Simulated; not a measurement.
An unnamed-code run: Li2S with a change (tensor shear ε_xy = +0.29 %); PBEsol/PAW in the unnamed code, no spin-orbit coupling.

Input:

Unnamed-code input:
```yaml
crystal:
  lattice:
    - [0.0081996336, 2.827459862, 2.827459862]
    - [2.827459862, 0.0081996336, 2.827459862]
    - [2.8356594956, 2.8356594956, 0]
  atoms:
    - { symbol: Li, position: [0.25, 0.25, 0.25] }
    - { symbol: Li, position: [0.75, 0.75, 0.75] }
    - { symbol: S, position: [0, 0, 0] }
basis: { ecutwfc: 420, ecutrho_ratio: 4, xc_grid: 2, fft_grid_basis: typed }
kpoints: { mp_grid: { grid: [10, 10, 10] } }
hamiltonian:
  xc: pbesol
  dispersion: none
  pseudopotentials: { kind: paw }
scf: { occupations: { method: fermi_dirac, width: 0.05 }, convergence: { dr2_threshold: 0.0000000003 } }
relax: { f_tol: 0.005, max_steps: 50 }
output: { forces: true, stress: true }
checkpoint: { write: state.ck, write_every: 1000 }
```

Output:

```
Relaxation: its limit of steps is 50 (relax.max_steps)
WARN dft: RAYON_NUM_THREADS=1 ignored (pool sized by the plan → 1); use --threads N
Pseudopotentials: kind: paw
Pseudopotential: Li, paw, valence charge 3
Pseudopotential: S, paw, valence charge 6
Functional definition: PBEsol
Crystal: 3 atoms, lattice volume = 45.208 Å³
Basis set: ecut = 420 eV, 893 PW (Γ), exchange–correlation on 54×54×54 points (8 copies of the dense FFT grid, shifted against one another)
Bands: 10, of which v1, the nominal top of the filled ones, is band 6 counted from 1 (5 counted from 0)
Symmetry: 8 space group operations
Space group: Immm (ITA 71), of the structure as read, at distance tolerance 3.6e-5 Å
k-points: 171 of 1000
PAW frozen core: S, regenerated for the run's functional, and the local potential with it
Initial density: superposition of atomic densities (neutral atoms: chi_scale 0, normalization atom), corrected by the library's trained network
Initial wavefunctions: pseudopotential atomic-orbital guess
Eigensolver: davidson
Functional: x = pbesol(κ = 0.804, μ = 0.12345679012345678), c = pbesol(β = 0.046)
SCF iter   1: F=—  HF=-1294.964876 eV  |F-HF|=—  |Δ(HF+E_count)|=         —  Δρ=3.16e-3  dr2=6.52e-3  ethr=1.77e-3  ⟨swp⟩=5.0  Hψ=10747  notcnv=0
all-band conjugate gradients solve this SCF's bands
preconditioner: auto → none
SCF iter   2: F=—  HF=-1294.961432 eV  |F-HF|=—  |Δ(HF+E_count)|=   3.44e-3  Δρ=1.01e-3  dr2=2.28e-4  ethr=5.43e-5  ⟨swp⟩=2.4  Hψ=3708  notcnv=0
SCF iter   3: F=—  HF=-1294.961245 eV  |F-HF|=—  |Δ(HF+E_count)|=   1.88e-4  Δρ=2.93e-4  dr2=3.13e-5  ethr=1.90e-6  ⟨swp⟩=2.0  Hψ=2098  notcnv=0
SCF iter   4: F=—  HF=-1294.961180 eV  |F-HF|=—  |Δ(HF+E_count)|=   6.51e-5  Δρ=4.88e-5  dr2=5.92e-7  ethr=2.61e-7  ⟨swp⟩=2.7  Hψ=2667  notcnv=0
SCF iter   5: F=—  HF=-1294.961180 eV  |F-HF|=—  |Δ(HF+E_count)|=   4.60e-7  Δρ=6.97e-6  dr2=3.51e-8  ethr=4.94e-9  ⟨swp⟩=2.7  Hψ=2501  notcnv=0
SCF iter   6: F=-1294.961180 eV  HF=-1294.961180 eV  |F-HF|=1.32e-11  |Δ(HF+E_count)|=   1.13e-8  Δρ=4.79e-7  dr2=9.65e-11  ethr=2.50e-12  ⟨swp⟩=3.1  Hψ=6609  notcnv=0
SCF 1 converged in 6 iterations: F = -1294.961180 eV  dr2 = 9.65e-11
relax step   1: F+E_penalty+E_count = -1294.96117997 eV  Δ(F+E_penalty+E_count) = +0.000e0 eV  max|allowed force component| = 7.734e-3 eV/Å  Δτ_max = 0.0000 Å  (6 SCF iters, accepted)
density extrapolation: transplant  |δρ|_rms = 2.312e-2 e/Å³  SAD shift = 2.467e-3 e/Å³
Crystal: 3 atoms, lattice volume = 45.208 Å³
Initial density: handed on by an earlier stage of this run
Initial wavefunctions: those handed on with the density
iter 1 solved again at ethr=2.67e-8 eV; its pass at ethr=3.10e-3 eV (dr2=3.21e-6 eV) is discarded
SCF iter   1: F=—  HF=-1294.961254 eV  |F-HF|=—  |Δ(HF+E_count)|=         —  Δρ=8.96e-5  dr2=3.40e-6  ethr=2.67e-8  ⟨swp⟩=1.1  Hψ=7593  notcnv=0
preconditioner: auto → none
SCF iter   2: F=—  HF=-1294.961195 eV  |F-HF|=—  |Δ(HF+E_count)|=   5.95e-5  Δρ=3.69e-5  dr2=4.69e-7  ethr=2.67e-8  ⟨swp⟩=2.0  Hψ=2362  notcnv=0
SCF iter   3: F=—  HF=-1294.961195 eV  |F-HF|=—  |Δ(HF+E_count)|=   3.56e-7  Δρ=4.12e-6  dr2=3.45e-9  ethr=3.91e-9  ⟨swp⟩=2.8  Hψ=2688  notcnv=0
SCF iter   4: F=—  HF=-1294.961195 eV  |F-HF|=—  |Δ(HF+E_count)|=   3.91e-9  Δρ=1.42e-6  dr2=1.37e-9  ethr=2.50e-12  ⟨swp⟩=5.0  Hψ=5605  notcnv=0
SCF iter   5: F=-1294.961195 eV  HF=-1294.961195 eV  |F-HF|=8.41e-12  |Δ(HF+E_count)|=  3.96e-10  Δρ=2.30e-7  dr2=1.29e-11  ethr=2.50e-12  ⟨swp⟩=2.8  Hψ=5901  notcnv=0
SCF 2 converged in 5 iterations: F = -1294.961195 eV  dr2 = 1.29e-11
relax step   2: F+E_penalty+E_count = -1294.96119465 eV  Δ(F+E_penalty+E_count) = -1.467e-5 eV  max|allowed force component| = 2.099e-3 eV/Å  Δτ_max = 0.0015 Å  (5 SCF iters, accepted)
the relaxation is at rest under the 8 symmetry operations that the run kept from its start: a minimum is not shown …
SCF converged after 5 iterations
Stability not checked (too_few_readings)
Free energy (F): -1294.961195 eV
Harris-Foulkes:  -1294.961195 eV  (|F-HF|=8.41e-12)
Internal energy: -1294.961195 eV  (E = F + TS)
E sigma→0 (E₀):  -1294.961195 eV
Fermi energy:    4.081429 eV
--- Per-component energies (eV) ---
  E_band       = -174.297107
  E_kinetic    = 152.713591
  E_local      = -363.966929  (includes V_loc(G=0)·N_el)
  E_nonlocal   = -37.747413
  E_hartree    = 110.047747
  E_xc         = -118.841685
  E_vxc        = -116.896237  (∫ρ·V_xc dr)
  E_paw        = -623.519399  (= ΣΔE_a)
  E_vpaw       = -28.495652  (= ΣTr[D̂ρ^β])
  E_aug_tail   = 0.000027  (compensation charges beyond the density's cutoff)
  E_ewald      = -413.709083
  E_core_change = 0.061949  (= ΣΔE_core)
  E_smearing   = -0.000000  (= −TS)
  E_closure    = -0.000000  (closes the sum)
  Σ components = -1294.961195   (vs F -1294.961195, Δ=0.00e0)
  [band-id]    e_kinetic+e_local+e_nonlocal+2·e_hartree+e_vxc+e_vpaw+e_augmentation_tail = -174.297119   (vs E_band -174.297107, Δ=-1.17e-5)
--- Forces (eV/Å), atoms counted from 1 ---
  atom   1  Li     0.00000000    -0.00000000    -0.00209892
  atom   2  Li    -0.00000000     0.00000000     0.00209892
  atom   3  S      0.00000000     0.00000000     0.00000000
  max |Σ_I F_I| component: 3.90e-18 eV/Å
--- Stress (GPa, compression-positive) ---
        0.002383      -0.203683      -0.000000
       -0.203683       0.002383      -0.000000
       -0.000000      -0.000000       0.002275
  P = ⅓ Tr σ = 0.0023 GPa (0.023 kbar)
  The stress holds the Pulay correction. Without it, at fixed plane waves, as pw.x and ABINIT print it: P = -0.0014 GPa
  The stress includes an estimate of the error left by incomplete SCF convergence (largest component 0.0000 GPa).
--- Band table ---
  band table: none
--- Relaxed structure (2 steps of the walk, 2 accepted, 0 SCFs on fresh bases) ---
  F+E_penalty+E_count = -1294.96119465 eV   max|allowed force component| = 2.099e-3 eV/Å
  atoms:
    - { symbol: Li, position: [0.24973611412364813, 0.24973611412364813, 0.25026388587635184] }
    - { symbol: Li, position: [0.7502638858763518, 0.7502638858763518, 0.7497361141236482] }
    - { symbol: S, position: [1.1393805983699229e-35, -1.70700726635291e-35, 5.6680598928262286e-36] }
```

The cells carry an imposed strain or load. No phonon test of stability was made. The cell was made from Li₂S in the anti-fluorite structure (space group Fm-3m, No. 225) by this change: tensor shear ε_xy = +0.29 %.
